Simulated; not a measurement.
Consider this model of amorphous Si24O47. The frame is taken from the quench, at a set temperature of 300 K (mean kinetic temperature of the stretch 343 K), run with the CHGNet potential and a short-range wall. O atoms were pushed apart under 1.9 Å during the dynamics, to hinder bonds among them. The volume is set by the preparation, not predicted. It is a model cell: composition and starting density were chosen by hand, and all elements were melted together. Formal charges leave 2 electrons over. The stretch lasted under a few ps.

```
CELL_PARAMETERS angstrom
     10.10334     0.00000     0.00000
      0.00000    10.10334     0.00000
      0.00000     0.00000    10.10334
ATOMIC_POSITIONS crystal
  Si 0.44413 0.52672 0.16614
  Si 0.89853 0.37323 0.09140
  Si 0.89523 0.93695 0.99618
  Si 0.96622 0.00848 0.53805
  Si 0.81637 0.91456 0.29218
  Si 0.26548 0.44555 0.68420
  Si 0.38784 0.01090 0.74207
  Si 0.56677 0.74997 0.34353
  Si 0.25238 0.74678 0.04355
  Si 0.61685 0.70185 0.64805
  Si 0.60972 0.06278 0.93622
  Si 0.12056 0.26567 0.47687
  Si 0.78353 0.24962 0.58112
  Si 0.48109 0.25611 0.59240
  Si 0.62421 0.34703 0.03073
  Si 0.75071 0.20219 0.25401
  Si 0.42785 0.95591 0.16960
  Si 0.33571 0.72938 0.74356
  Si 0.38430 0.25337 0.30945
  Si 0.15830 0.10586 0.93082
  Si 0.14430 0.34100 0.93453
  Si 0.83583 0.53077 0.62731
  Si 0.88468 0.43237 0.36304
  Si 0.88980 0.79690 0.72579
  O  0.31991 0.61129 0.10043
  O  0.63709 0.29363 0.18482
  O  0.05003 0.99234 0.97109
  O  0.54501 0.70903 0.50201
  O  0.08119 0.12458 0.53199
  O  0.93416 0.64404 0.68592
  O  0.54307 0.98951 0.80260
  O  0.73882 0.81145 0.66686
  O  0.87312 0.36999 0.64067
  O  0.26332 0.60582 0.67716
  O  0.55121 0.98064 0.06250
  O  0.24153 0.23802 0.38186
  O  0.87329 0.48509 0.21773
  O  0.27438 0.02455 0.85903
  O  0.41036 0.11286 0.23186
  O  0.24333 0.42657 0.84263
  O  0.99043 0.89544 0.64962
  O  0.76980 0.04061 0.94908
  O  0.03243 0.42304 0.01630
  O  0.08102 0.21831 0.84245
  O  0.46262 0.86248 0.30012
  O  0.77440 0.36489 0.98768
  O  0.87598 0.89874 0.14813
  O  0.39036 0.13355 0.63338
  O  0.68275 0.55095 0.66503
  O  0.84362 0.10291 0.57928
  O  0.38294 0.39584 0.23331
  O  0.53141 0.47614 0.03508
  O  0.49741 0.71286 0.75409
  O  0.71720 0.79254 0.32206
  O  0.88644 0.80983 0.89329
  O  0.49162 0.26354 0.43061
  O  0.21774 0.23101 0.03555
  O  0.89072 0.22674 0.16903
  O  0.72665 0.05332 0.30111
  O  0.57566 0.21875 0.94369
  O  0.29120 0.88593 0.10927
  O  0.85302 0.54920 0.46911
  O  0.53466 0.62295 0.25092
  O  0.33406 0.87288 0.66044
  O  0.92933 0.93510 0.39798
  O  0.01833 0.35108 0.38597
  O  0.63562 0.24290 0.63437
  O  0.77341 0.28884 0.40552
  O  0.27577 0.74810 0.88888
  O  0.41568 0.39575 0.64489
  O  0.15262 0.39161 0.57984
```

Calculation: PBE, scalar-relativistic without spin-orbit coupling (plane waves to 420 eV, PAW). Sampling: the zone centre alone; Fermi-Dirac width 0.02 eV; no spin polarisation.

Question: What static pressure (without the ions' kinetic part) does the frame have on this sampling and cutoff?

Answer: 1.10 GPa

Question: Which atoms bear the largest forces, and how large is the r.m.s. force component?

Answer: Si9 (4.30 eV/Å along [-0.86, -0.42, 0.29]), O61 (3.46 eV/Å along [0.62, 0.72, 0.30]), Si12 (2.93 eV/Å along [0.35, 0.93, -0.09]), Si1 (2.78 eV/Å along [-0.60, 0.17, -0.78]), O37 (2.72 eV/Å along [-0.13, -0.21, -0.97]), Si23 (2.63 eV/Å along [0.06, -0.19, 0.98]), O46 (2.51 eV/Å along [0.78, 0.58, -0.25]), Si3 (2.37 eV/Å along [0.21, 0.32, -0.93]). The r.m.s. component is 0.94 eV/Å.
